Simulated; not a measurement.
Base system: MnPt (space group P4/mmm, No. 123; ferromagnetic; relaxed with 0.1 eV smearing).

```
CELL_PARAMETERS angstrom
      2.85950     0.00000     0.00000
      0.00000     2.85950     0.00000
      0.00000     0.00000     3.51086
ATOMIC_POSITIONS crystal
  Mn 0.00000 0.00000 0.00000
  Pt 0.50000 0.50000 0.50000
```

Cartesian axes are those of the cell as printed.

Computed with PBEsol (PAW; 420 eV plane waves; without spin-orbit coupling).

One thing is altered: the cell is compressed by 5.56 % along y with no lateral relaxation, atoms relaxed at fixed cell.

Problem. Predict the stress tensor and what it implies for the stiffness.

Solution. Stress of the strained cell less that of the base (GPa, compression positive):
```
    3.6     0.0     0.0
    0.0    16.7     0.0
    0.0     0.0     9.8
```

Then −Δσ_ii/ε with ε = -0.0556 gives secant stiffness values (nonlinear terms included at this strain): C22 ≈ 301 GPa, C12 ≈ 65 GPa and C23 ≈ 176 GPa.

As a check, the harmonic strain energy −½ V₀ Δσ:ε is 42 meV/atom; the computed energy rise is 40 meV/atom.

The magnetic state is the one reached from the starting moments; the real material's order can differ, and small cells can't hold many antiferromagnetic ones. No phonon test of stability was made.
